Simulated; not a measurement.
**A computed series for CoSi2: thickness series**

Consider CoSi$_{2}$ (space group Fm-3m, No. 225; a = 5.315 Å; non-magnetic). Axes: x, y, z lie along the cube axes.

Free-standing slabs (3 atom(s) a layer) normal to [111] with 15 Å of vacuum; in-plane cell held at bulk.

Method: r2SCAN, no SOC, earlier PAW set.

Notes on the quantities. excess energy per area of both faces: slab less bulk energy over the cell's area: twice a surface energy; uncertain by up to 0.2 J/m².

| change | excess energy per area of both faces | change of the spacing d23 from its bulk value of 0.767 Å | shortest interatomic distance | change of the spacing d12 from its bulk value of 0.767 Å | thickness between the outermost nuclei |
|---|---|---|---|---|---|
| base | – | – | 2.301 Å | – | – |
| 1 layer | – | – | 2.246 Å | -24.5 % | 1.16 Å |
| 2 layers | 3.2 J/m² | +1.8 % | 2.267 Å | -14.3 % | 4.39 Å |
| 3 layers | ___ | ___ | ___ | ___ | 7.54 Å |
| 4 layers | 3.4 J/m² | -1.5 % | 2.266 Å | -14.6 % | 10.46 Å |
| 5 layers | 3.3 J/m² | +1.1 % | 2.266 Å | -14.9 % | 13.58 Å |
| 6 layers | 3.4 J/m² | +1.0 % | 2.267 Å | -14.2 % | 16.67 Å |

Question: Complete the table.

Answer: 
- 3 layers, excess energy per area of both faces: 3.5 J/m²
- 3 layers, change of the spacing d23 from its bulk value of 0.767 Å: +5.0 %
- 3 layers, shortest interatomic distance: 2.269 Å
- 3 layers, change of the spacing d12 from its bulk value of 0.767 Å: -13.5 %

The excess energy carries the mismatch between the slab's and the bulk's meshes. Stability against distortions was not tested. Starting moments died away, wholly or in part, for the base; another magnetic solution may exist. The final runs are not spin-polarised. An odd electron count without spin: CoSi2.
